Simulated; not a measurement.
Input and output of a self-consistent single point for a (111) slab of Pd (cut from a parent of space group no. 225; 12 atoms in the cell).

Method: RPBE, PAW files made with PBE (plane waves).

```xyz
12
Lattice="5.5742 0.0000 0.0000 2.7871 4.8274 0.0000 0.0000 0.0000 18.5233" Properties=species:S:1:pos:R:3 pbc="T T T"
Pd     5.9923     3.4597     7.0000
Pd     1.8116     1.0459     7.0000
Pd     4.5988     1.0459     7.0000
Pd     3.2052     3.4597     7.0000
Pd     3.2052     1.8505     9.2617
Pd     7.3859     4.2642     9.2617
Pd     4.5988     4.2642     9.2617
Pd     5.9923     1.8505     9.2617
Pd     0.4181     0.2414    11.5233
Pd     4.5988     2.6551    11.5233
Pd     1.8116     2.6551    11.5233
Pd     3.2052     0.2414    11.5233
```

Reference input (self-consistent single point, DFT, PBE, plane waves, PAW files): kpoints.mp_grid.grid = 7 7 1; hamiltonian.xc = pbe; hamiltonian.pseudopotentials = {kind: paw} (the program's default PAW files); scf.occupations.method = cold; scf.occupations.width = 0.1 eV; efield.axis = 3; efield.dipole_correction = true. This run's input differs from it in these lines:

Input:
```diff
@@ -22,3 +22,3 @@
 hamiltonian:
-  xc: pbe
+  xc: rpbe
   pseudopotentials: { paw: { folder: ./paw }, kind: paw }
```

Log, with long lists cut:

```
SCF iter   1: F=—  HF=-83773.637569 eV  |F-HF|=—  |Δ(HF+E_count)|=         —  Δρ=9.17e-2  dr2=5.02e1  ethr=3.10e-3  p=0.000 e·Å  D=3.23e-10 V/Å  ΔV_dip=-0.00 eV  dr2_dipole=9.52e-8  V_vac-E_F(+/−)=2.67/2.67 eV  ⟨swp⟩=6.2  Hψ=3864  notcnv=0  defer=15
all-band conjugate gradients solve this SCF's bands
efield: sawtooth ramp at fractional position 0.9500 (placed from the atoms, in the widest stretch of the axis that holds none …
   [... lines left out ...]
SCF iter  11: F=—  HF=-83763.639496 eV  |F-HF|=—  |Δ(HF+E_count)|=   9.79e-8  S|Δr|=    0.00e0  Δρ=5.30e-6  dr2=1.90e-7  ethr=3.00e-9  p=-0.000 e·Å  D=-1.05e-5 V/Å  ΔV_dip=0.00 eV  dr2_dipole=1.17e-10  V_vac-E_F(+/−)=5.02/5.02 eV  ⟨swp⟩=2.0  Hψ=1329 [...]
SCF iter  12: F=-83763.639496 eV  HF=-83763.639496 eV  |F-HF|=5.78e-8  |Δ(HF+E_count)|=   5.68e-8  S|Δr|=    0.00e0  Δρ=2.02e-6  dr2=5.91e-8  ethr=4.63e-11  p=0.000 e·Å  D=4.86e-6 V/Å  ΔV_dip=-0.00 eV  dr2_dipole=2.24e-8  V_vac-E_F(+/−)=5.02/5.02 eV [...]
SCF 1 converged in 12 iterations: F = -83763.639496 eV  dr2 = 5.91e-8
Stability not checked (fill_not_monotonic)
Free energy (F): -83763.639496 eV
Internal energy: -83763.670422 eV  (E = F + TS)
E sigma→0 (E₀):  -83763.649804 eV
Entropy (-TS):   0.030927 eV (2.577 meV/atom)
Fermi energy:    3.762761 eV
Dipole field:    D = -0.000123 V/Å  (p = -0.000338 e·Å, saw-weighted, corrected)
Work function:   Φ+ = 5.0171 eV   Φ− = 5.0148 eV
Levels:          The Fermi level and band energies are counted from a zero that moves with the ramp; work functions are not
--- Forces (eV/Å), atoms counted from 1 ---
   [... lines left out ...]
  atom   6  Pd     0.00000000    -0.00000000    -0.00053017
  atom   7  Pd     0.00000000    -0.00000000    -0.00053017
  atom   8  Pd     0.00000000    -0.00000000    -0.00053017
  atom   9  Pd     0.00000000    -0.00000000     0.28787652
  atom  10  Pd     0.00000000    -0.00000000     0.28787652
  atom  11  Pd    -0.00000000     0.00000000     0.28787652
  atom  12  Pd    -0.00000000    -0.00000000     0.28787652
```

The run converged in 12 iterations. Against the reference run the largest force goes from 0.090 to 0.288 eV/Å.

The starting cell comes from a database of computed structures (which also holds hypothetical and non-ambient phases and stackings), without a prior relaxation at this level. The slab is cut from that crystal, and its faces are unrelaxed. Its lattice was rescaled in the plane by a random factor within 2.5 % of one. Spin polarisation is off.
